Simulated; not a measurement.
Gap of rock salt AlN, (001) cell, strained to AlN -3.0% (AlN held in this type, which need not be the stable form; held in plane at the lattice of AlN strained by -3 %), on one geometry relaxed at PBE.

Values marked by level come from PBE (plane waves to 420 eV, PAW); r2SCAN (plane waves to 500 eV, PAW); HSE06 (plane waves to 420 eV, PAW). Geometries and values that name no level are of the first. Scalar-relativistic, without spin–orbit coupling; PBE gaps are too small against experiment. Its k-point mesh 11×11×8, Fermi–Dirac width 0.01 eV. HSE06 ran on meshes of its own (7×7×5); its edges and gaps are taken over the mesh and over extra points off it, mostly where PBE has its edges.

| level | gap (eV) |
|---|---|
| PBE | 4.40 |
| r2SCAN | ___ |
| HSE06 | 5.74 |

### Question
What belongs in the gaps?

### Answer

- r2SCAN, gap (eV): 5.25
